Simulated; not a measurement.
Consider the formation energy of BP (P6₂22) from the elements. Reaction: B (R-3m) + P (black phosphorus) → BP (P6₂22). A negative value means that the right-hand side lies lower. The value is per atom of the solid.

BP (P6₂22), 6 atoms in the cell; this is a structure built by hand that this text hasn't matched to a measured one, k-point mesh 12×12×6 on the run's own vectors.
```yaml
crystal:
  lattice:
    - [3.24718, 0.00000, 0.00000]
    - [-1.62359, 2.81214, 0.00000]
    - [0.00000, 0.00000, 6.92358]
  atoms:
    - { symbol: B, position: [0.50000, 0.00000, 0.66667] }
    - { symbol: B, position: [0.00000, 0.50000, 0.33333] }
    - { symbol: B, position: [0.50000, 0.50000, 0.00000] }
    - { symbol: P, position: [0.50000, 0.00000, 0.16667] }
    - { symbol: P, position: [0.00000, 0.50000, 0.83333] }
    - { symbol: P, position: [0.50000, 0.50000, 0.50000] }
```

B (R-3m), 12 atoms in the cell, k-point mesh 8×8×8 on the run's own vectors. Conventional cell: a = b = 4.861 Å, c = 12.462 Å, α = β = 90.00°, γ = 120.00°.

P (black phosphorus, Cmce), 4 atoms in the cell, k-point mesh 10×8×10 on the run's own vectors. Conventional cell: a = 3.323 Å, b = 10.194 Å, c = 4.161 Å, α = 90.00°, β = 90.00°, γ = 90.00°.

Plane-wave PAW calculations with the program, its default PAW set, cutoff 420 eV, 500 eV for r2SCAN. The structures are at rest with PBE+D3(BJ); other levels are single points on them. Neutral cells; Fermi-Dirac smearing of at most 0.05 eV in the solids, energies taken to zero width. The lattices are those relaxed with PBE+D3(BJ), so at other levels the solids can be strained, which adds to the spread. A dispersion term (D3(BJ), or D4 for r2SCAN) was computed beside these levels and is taken off wherever the name lacks it. Nuclei at rest; no vibrational terms. The structures are the rest points that the relaxations reached, not proven lowest.

Levels: PBEsol, r2SCAN, r2SCAN+D4.

Task: At which levels does the right-hand side lie lower?

Result: too close to call: PBEsol (0.01), r2SCAN+D4 (0.02); uphill: r2SCAN (0.05) (values in eV/atom; within 0.02 eV/atom of zero counts as too close to call). The levels shown span 0.04 eV/atom, from PBEsol (0.01) to r2SCAN (0.05).
